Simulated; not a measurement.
The reference is Li2Se in the anti-fluorite structure (space group Fm-3m, No. 225; a = 6.006 Å). Axes: x, y, z lie along the cube axes.

Computed with PBE, spin-orbit coupling left out.

Perturbation: an isotropic linear strain of −3.00 %, atoms relaxed at fixed cell.

### Question
Predict the stress tensor and what it implies for the stiffness.

### Answer
Stress of the strained cell less that of the base (GPa, compression positive):
```
   3.68    0.00    0.00
   0.00    3.68    0.00
   0.00    0.00    3.68
```

Then B = −ΔP/(ΔV/V₀) with ΔV/V₀ = -0.0873 gives secant stiffness values (nonlinear terms included at this strain): B ≈ 42 GPa.

As a check, the harmonic strain energy −½ V₀ Δσ:ε is 19 meV/atom; the computed energy rise is 17 meV/atom.

Stability against distortions was not tested.
